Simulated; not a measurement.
For ZrS3 (P2₁/m, No. 11, 8 atoms in the cell; start mp-9921), PBEsol (plane waves, PAW) gives:

```
Property                Value
---------------  ------------
bulk modulus         21.1 GPa
cohesive energy  5.53 eV/atom
band gap              0.92 eV
```

Question: What does r²SCAN (PAW) give for the same quantities?

Answer: 
- bulk modulus: 23.4 GPa (grows by 11 %)
- cohesive energy: 5.06 eV/atom (drops by 0.47 eV/atom)
- band gap: 1.49 eV (grows by 0.57 eV)

Changes are worked out from the printed values.

Unless a cell is named, each level is at its own relaxed cell (PBEsol 20.63, r²SCAN 21.68 Å³/atom).

Spin–orbit coupling is included only where a level's name says +SOC; with heavier elements it mostly lowers gaps and can invert bands. Density-functional gaps are differences of (generalised) Kohn–Sham levels.

Caveats: the cohesive energies are counted from spin-polarised free atoms, with Zr in a quintet state (4 μB) at both levels, whereas the real atom's ground state is a triplet; ZrS3 is layered, and neither functional includes the long-range van der Waals attraction between the layers, which affects the volume and bulk modulus; the bulk modulus is −V dP/dV from two relaxed cells at ±2 % in volume (PBEsol, r²SCAN); the relaxation could not lower the start's symmetry, so the cell can be a saddle point above a distorted one (PBEsol, r²SCAN). The program's density-functional and Hartree–Fock values are scalar-relativistic unless marked +SOC, with PAW data made under PBE.

A start named mp-… is a Materials Project structure, which need not be a measured phase.
